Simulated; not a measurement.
The parent structure is KTlS2 (space group R-3m, No. 166; a = 3.984 Å, c = 21.707 Å (hexagonal axes); a hypothetical phase, not in the database extracts checked). Axes: x lies along a and z along c of the hexagonal cell.

Structures relaxed with the program, PBEsol, PAW, cutoff 420 eV, scalar-relativistic without spin-orbit coupling.

Base:

Simulated powder pattern, Cu Kα, λ = 1.54184 Å (kinematic, ideal powder, no thermal factors, no anomalous dispersion; the 14 strongest lines at most, above 2 %, up to 2θ = 90°):

```csv
2θ (°),I/Imax (%),hkl
12.23,95,(003)
24.61,21,(006)
26.15,37,(101)
27.12,45,(012)
30.71,100,(104)
33.17,15,(015)
39.06,23,(107)
42.38,37,(018)
45.54,34,(110)
47.33,22,(113)
52.44,18,(116)
55.93,18,(024)
70.29,14,(1 1 12)
74.89,15,(214)
```

After one change:

Simulated powder pattern, Cu Kα, λ = 1.54184 Å (kinematic, ideal powder, no thermal factors, no anomalous dispersion; the 14 strongest lines at most, above 2 %, up to 2θ = 90°):

| 2θ (°) | I/Imax (%) |
|---|---|
| 11.90 | 100 |
| 23.93 | 23 |
| 27.12 | 34 |
| 28.01 | 42 |
| 31.33 | 96 |
| 33.62 | 15 |
| 39.16 | 23 |
| 42.30 | 38 |
| 47.37 | 30 |
| 49.02 | 20 |
| 53.75 | 16 |
| 57.89 | 16 |
| 70.53 | 14 |
| 77.95 | 14 |

### Question
What was done to the base?
A) isotropic strain −1.13 %
B) uniaxial strain ε_xx = +5.28 %
C) biaxial strain −1.47 %, plane normal [001], relaxed out of plane
D) biaxial strain −3.65 %, plane normal [001], relaxed out of plane

### Answer
D, biaxial strain −3.65 %, plane normal [001], relaxed out of plane. Its volume per atom is 23.72 Å³ against 24.86 Å³, and its space group is R-3m (No. 166).

No phonon test of stability was made.
